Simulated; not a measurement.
# Migration barriers: Br vacancy in CaBr2 (P4_2/mnm), charge state +1

Defect migration in CaBr2 (P4_2/mnm): Br vacancy, charge state +1. All values below come from PBE, PAW (plane waves to 420 eV).

Settings: 48 host sites, the relaxed PBE lattice, the Γ point alone, smearing 0.01 eV, spin-restricted, no image-charge correction. No zero-point or tunnelling terms. The charge state is imposed; whether it is stable for some Fermi level was not computed. Forms of the defect that were not tried may lie lower.

Barriers: single points on a 2×2×2 k-point mesh shifted by half a step at the bands' geometries (they differ from the bands' own by up to 0.05 eV, and are uncertain by about as much).

```csv
Route,Start site over the lowest site run (eV),Hop (Å),Forward barrier (eV),Backward barrier (eV),Neighbours at the start,Neighbours at the saddle,Saddle order,"Forward, on the band's own sampling (eV)"
one Br atom jumps into the vacancy from a nearby Br site,0.00,3.83,0.37,0.37,"Ca at 2.90, Ca at 2.95, Ca at 2.97 Å","Ca at 2.79, Ca at 2.94 Å",not checked,0.32
one Br atom jumps into the vacancy from a nearby Br site,0.00,3.53,0.69,0.69,"2 Ca at 2.84, Ca at 3.09 Å",2 Ca at 2.60 Å,"not checked, on a symmetry element",0.65
```

Paths come from climbing-image nudged elastic band runs. Of the routes that converged and passed our checks, the lowest saddle point lies 0.37 eV above the lowest of the sites run (one Br atom jumps into the vacancy from a nearby Br site); other sites, such as split forms, and other routes may lie lower. A band can be held on a symmetry element, so unchecked saddle points there may be too high.
